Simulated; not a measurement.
Output of an unnamed-code run (abridged):

```
WARN basis.ecutwfc = 420 eV, the default
WARN dft: RAYON_NUM_THREADS=1 ignored (pool sized by the plan → 1); use --threads N
Pseudopotentials: kind: paw
Pseudopotential: Cr, paw, valence charge 14
Crystal: 2 atoms, lattice volume = 26.342 Å³
Basis set: ecut = 420 eV, 485 PW (Γ), exchange–correlation on 40×40×40 points (8 copies of the dense FFT grid, shifted against one another)
Bands: 21, of which v1, the nominal top of the filled ones, is band 14 counted from 1 (13 counted from 0)
Symmetry: 96 space group operations
Space group: Im-3m (ITA 229), of the structure as read, at distance tolerance 3.0e-5 Å
Magnetic group: BNS 229.140 (UNI 1642), of the structure as read, at distance tolerance 3.0e-5 Å
k-points: 35 of 512
Initial density: superposition of atomic densities (chi_scale 0.1, normalization cell)
Starting moments: Σ|m| = 6 μB on 2 of 2 sites
Initial wavefunctions: pseudopotential atomic-orbital guess
Eigensolver: davidson
Functional: x = pbe(κ = 0.804, μ = 0.2195149727645171), c = pbe(β = 0.06672455060314922)
SCF iter   1: F=—  HF=-6760.342905 eV  |F-HF|=—  |Δ(HF+E_count)|=         —  Δρ=3.15e-1 (↑3.15e-1 ↓1.32e-1)  dr2=1.13e1  dr2_m=1.10e1  M=0.354 μB ∫|m|=0.355 μB  β_m=0.30  ethr=3.10e-3  ⟨swp⟩=4.0  Hψ=5137  notcnv=0
Mixer restart at iter 1: flushing history
all-band conjugate gradients solve this SCF's bands
preconditioner: auto → none
SCF iter   2: F=—  HF=-6757.033122 eV  |F-HF|=—  |Δ(HF+E_count)|=    3.31e0  Δρ=2.04e-1 (↑2.04e-1 ↓1.08e-1)  dr2=3.64e0  dr2_m=5.54e0  M=0.299 μB ∫|m|=0.299 μB  β_m=0.58  ethr=3.10e-3  ⟨swp⟩=2.1  Hψ=3347  notcnv=0  defer=1
SCF iter   3: F=—  HF=-6755.299601 eV  |F-HF|=—  |Δ(HF+E_count)|=    1.73e0  Δρ=4.31e-2 (↑4.31e-2 ↓1.45e-2)  dr2=3.93e-1  dr2_m=1.52e-1  M=0.066 μB ∫|m|=0.067 μB  β_m=0.58  ethr=3.10e-3  ⟨swp⟩=2.4  Hψ=2684  notcnv=0  defer=1
   [... lines left out ...]
SCF iter   7: F=—  HF=-6755.213611 eV  |F-HF|=—  |Δ(HF+E_count)|=   2.44e-6  Δρ=9.61e-5 (↑4.71e-5 ↓9.61e-5)  dr2=1.95e-6  dr2_m=8.58e-7  M=0.000 μB ∫|m|=0.001 μB  β_m=0.91  ethr=1.20e-6  ⟨swp⟩=2.8  Hψ=2437  notcnv=0
SCF iter   8: F=—  HF=-6755.213585 eV  |F-HF|=—  |Δ(HF+E_count)|=   2.66e-5  Δρ=1.06e-5 (↑1.06e-5 ↓6.22e-6)  dr2=3.79e-8  dr2_m=5.15e-9  M=-0.000 μB ∫|m|=0.000 μB  β_m=0.93  ethr=6.98e-9  ⟨swp⟩=2.2  Hψ=2231  notcnv=0
SCF iter   9: F=—  HF=-6755.213585 eV  |F-HF|=—  |Δ(HF+E_count)|=   1.82e-9  Δρ=1.32e-6 (↑1.32e-6 ↓9.49e-7)  dr2=8.27e-10  dr2_m=9.95e-11  M=0.000 μB ∫|m|=0.000 μB  β_m=0.97  ethr=1.35e-10  ⟨swp⟩=2.6  Hψ=2519  notcnv=0
SCF iter  10: F=-6755.213585 eV  HF=-6755.213585 eV  |F-HF|=3.46e-11  |Δ(HF+E_count)|=  3.56e-10  Δρ=3.12e-7 (↑3.12e-7 ↓1.56e-7)  dr2=4.47e-11  dr2_m=2.81e-12  M=0.000 μB ∫|m|=0.000 μB  ethr=2.95e-12  ⟨swp⟩=1.0  Hψ=3944  notcnv=0
SCF 1 converged in 10 iterations: F = -6755.213585 eV  dr2 = 4.47e-11
Crystal: 2 atoms, lattice volume = 26.342 Å³
Symmetry: 48 space group operations
Initial density: read from a saved state, or passed on in memory by an earlier SCF of this step, an earlier step, the calling program or the single point that …
Starting moments: Σ|m| = 6 μB on 2 of 2 sites; this step starts from the density that it was given
Initial wavefunctions: those read from a saved state, or passed on in memory by an earlier step or the calling program
iter 1 solved again at ethr=1.00e-12 eV; its pass at ethr=3.57e-6 eV (dr2=4.47e-11 eV) is discarded
SCF iter   1: F=—  HF=-6755.213585 eV  |F-HF|=—  |Δ(HF+E_count)|=         —  Δρ=3.12e-7 (↑3.12e-7 ↓1.56e-7)  dr2=4.47e-11  dr2_m=2.82e-12  M=0.000 μB ∫|m|=0.000 μB  ethr=1.00e-12  ⟨swp⟩=1.0  Hψ=7364  notcnv=0
preconditioner: auto → none
SCF iter   2: F=—  HF=-6755.366197 eV  |F-HF|=—  |Δ(HF+E_count)|=   1.53e-1  Δρ=4.04e-3 (↑4.04e-3 ↓3.96e-3)  dr2=4.55e-3  dr2_m=2.10e-3  M=0.000 μB ∫|m|=3.350 μB  ethr=3.92e-6  ⟨swp⟩=1.0  Hψ=6956  notcnv=0
SCF iter   3: F=—  HF=-6755.370953 eV  |F-HF|=—  |Δ(HF+E_count)|=   4.76e-3  Δρ=3.96e-4 (↑3.96e-4 ↓3.56e-4)  dr2=6.62e-6  dr2_m=3.19e-5  M=-0.000 μB ∫|m|=3.663 μB  ethr=3.57e-6  ⟨swp⟩=1.0  Hψ=4623  notcnv=0
SCF iter   4: F=—  HF=-6755.371011 eV  |F-HF|=—  |Δ(HF+E_count)|=   5.75e-5  Δρ=1.80e-5 (↑1.75e-5 ↓1.80e-5)  dr2=9.80e-8  dr2_m=3.40e-8  M=0.000 μB ∫|m|=3.686 μB  ethr=3.57e-10  ⟨swp⟩=2.0  Hψ=4108  notcnv=0
SCF iter   5: F=-6755.371011 eV  HF=-6755.371011 eV  |F-HF|=1.23e-8  |Δ(HF+E_count)|=   4.46e-8  Δρ=4.58e-6 (↑4.26e-6 ↓4.58e-6)  dr2=1.11e-8  dr2_m=3.88e-10  M=0.000 μB ∫|m|=3.686 μB  ethr=3.57e-10  ⟨swp⟩=1.0  Hψ=4007  notcnv=0
SCF iter   6: F=-6755.371011 eV  HF=-6755.371011 eV  |F-HF|=1.24e-8  |Δ(HF+E_count)|=  9.09e-12  Δρ=4.60e-6 (↑4.28e-6 ↓4.60e-6)  dr2=1.12e-8  dr2_m=3.96e-10  M=0.000 μB ∫|m|=3.686 μB  ethr=3.98e-11  ⟨swp⟩=1.0  Hψ=4301  notcnv=0
   [... lines left out ...]
Crystal: 2 atoms, lattice volume = 26.342 Å³
preconditioner: auto → none
WARN: the starting moments were not kept: 1 of 2 ended reversed and 1 kept their direction, counting a site from 0.1 of the cell's largest site moment …
Absolute magnetization: 3.6863 μB (∫|ρ↑−ρ↓|)
Free energy (F): -6755.371011 eV
Fermi energy:    16.727084 eV
   [... lines left out ...]
--- Stress (GPa, compression-positive) ---
      -14.249235       0.000000       0.000000
        0.000000     -14.249235       0.000000
        0.000000       0.000000     -14.249235
  P = ⅓ Tr σ = -14.2492 GPa (-142.492 kbar)
  The stress holds the Pulay correction. Without it, at fixed plane waves, as pw.x and ABINIT print it: P = -14.3229 GPa
--- Band table (eV; the first three rows and the last of 70) ---
  k-point 0 ↑: bands = ["-55.7395", "-53.9034", "-27.0337", "-27.0337", "-27.0337", "-25.1855", "-25.1855", "-25.1855", "9.2607", "13.1114", "13.1114", "15.8418", "15.8418", "15.8418", "17.9382", "17.9382", "19.2268", "19.2268", "19.2268", [...]
  k-point 1 ↑: bands = ["-55.7373", "-53.9030", "-27.0453", "-27.0292", "-27.0292", "-25.2057", "-25.1882", "-25.1882", "9.5652", "13.2537", "13.2600", "15.8110", "15.8110", "15.9233", "17.7477", "18.0082", "18.8774", "18.8774", "19.1269", [...]
  k-point 2 ↑: bands = ["-55.7322", "-53.9021", "-27.0729", "-27.0181", "-27.0181", "-25.2542", "-25.1946", "-25.1946", "10.4293", "13.5584", "13.6848", "15.7494", "15.7494", "16.1442", "17.2193", "18.1672", "18.1672", "18.1734", "18.8616", [...]
  k-point 34 ↓: bands = ["-55.7071", "-53.8818", "-27.0927", "-27.0927", "-27.0927", "-25.3010", "-25.3010", "-25.3010", "14.1984", "14.1984", "14.1984", "15.2984", "15.2984", "15.2984", "17.4227", "17.4227", "18.9485", "18.9485", "25.7059", [...]
```

The structure:

```
CELL_PARAMETERS angstrom
      2.97543     0.00000     0.00000
      0.00000     2.97543     0.00000
      0.00000     0.00000     2.97543
ATOMIC_POSITIONS crystal
  Cr 0.00000 0.00000 0.00000
  Cr 0.50000 0.50000 0.50000
```
Moments meant for the start (each program seeds them in its own way; μB, in the order of the atoms Cr Cr): 3.0 3.0.

Reconstruct the input of this run.

Other spellings and defaults could give the same log, and not every line can be read from it. The input that was run (DFT, PBE, plane waves, PAW files):

Unnamed-code input:
```yaml
# Cr
crystal:
  lattice:
    - [2.975432, 0.000000, 0.000000]
    - [0.000000, 2.975432, 0.000000]
    - [0.000000, 0.000000, 2.975432]
  atoms:
    - { symbol: Cr, position: [0.000000, 0.000000, 0.000000], spin: 3.0 }
    - { symbol: Cr, position: [0.500000, 0.500000, 0.500000], spin: 3.0 }
kpoints:
  mp_grid: { grid: [8, 8, 8] }
hamiltonian:
  xc: pbe
  pseudopotentials: { paw: { folder: ./paw }, kind: paw }
magnetization:
  spin_polarized: true
scf:
  occupations: { method: fermi_dirac, width: 0.1 }
output:
  forces: true
  eigenvalues: true
  stress: true
```

The starting cell comes from a database of computed structures (which also holds hypothetical and non-ambient phases and stackings), without a prior relaxation at this level. Its lattice was rescaled by a random factor within 2.5 % of one. The program's own search went on from the first solution to a lower state. The program warned that a starting moment was not kept. With a pressure of about -14 GPa the cell is away from its equilibrium volume at this level. The unnamed code's pressure includes its estimate of the finite-basis (Pulay) stress.

The unnamed code is a first-principles code.
